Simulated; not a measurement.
## ZrS2, response to strain

Start from ZrS2 in the CdI2 type structure (space group P-3m1, No. 164; a = 3.578 Å, c = 5.540 Å; layered, stacked along the Cartesian z axis). Axes: x lies along a and z along c of the hexagonal cell.

Strains are applied to the cell and any free atomic positions relax.

Computed with plane-wave PAW DFT at the PBEsol-D3(BJ) level (unnamed code 420 eV), spin-orbit coupling left out.

Notes on the quantities. energy relative to the base: free energy F.

```csv
uniaxial strain ε_zz (%),energy relative to the base (meV/atom)
-3,4.7
-2.5,?
-2,2.0
-1.5,1.1
-1,0.5
-0.5,0.1
0,0.0
```

Q: Fit ΔE = Aε² + Bε³ (ε in %) to the rows shown and predict the withheld row.

A: Least squares on the printed values gives A = 0.459 and B = -0.021 meV/atom (largest residual 0.0 meV/atom); this predicts 3.2 meV/atom, and the run gives 3.2 meV/atom, in agreement.

Whether these cells are dynamically stable was not tested.
